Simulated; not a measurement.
zinc blende HgSe, (001) cell, strained to CdTe (held in plane at the lattice of CdTe): strain +5.72 and +5.72 % in plane, -8.61 % along the normal after relaxing.

```xyz
4
Lattice="4.6798 0.0000 0.0000 0.0000 4.6798 0.0000 0.0000 0.0000 5.7212" Properties=species:S:1:pos:R:3 pbc="T T T"
Hg     0.0000     0.0000     0.0000
Se     2.3399     0.0000     1.4303
Hg     2.3399     2.3399     2.8606
Se     0.0000     2.3399     4.2909
```

Levels used, each named beside its values: PBE (plane waves to 420 eV, PAW); PBE with spin-orbit coupling (plane waves to 420 eV, PAW); HSE06 (plane waves to 420 eV, PAW). Geometries and values that name no level are of the first. Values not marked SOC have no spin–orbit coupling. Its k-point mesh 7×7×5, Fermi–Dirac width 0.01 eV. HSE06 ran on meshes of its own (4×4×3); its edges and gaps are taken over the mesh and over extra points off it, mostly where PBE has its edges.

All levels ran on one geometry. Each gap is the smallest found at the k-points sampled, so it is an upper bound: the bands come close away from the mesh points and may touch between those sampled. The order of PBE and HSE06 here isn't settled.

| level | mesh | gap (eV) | valence edge over the mean potential (eV) | conduction edge (eV) |
|---|---|---|---|---|
| PBE | 7×7×5 | at most 0.08 | – | – |
| HSE06 | 4×4×3 | at most 0.06 | – | – |
| PBE+SOC | 7×7×5 | under 0.05 | – | – |
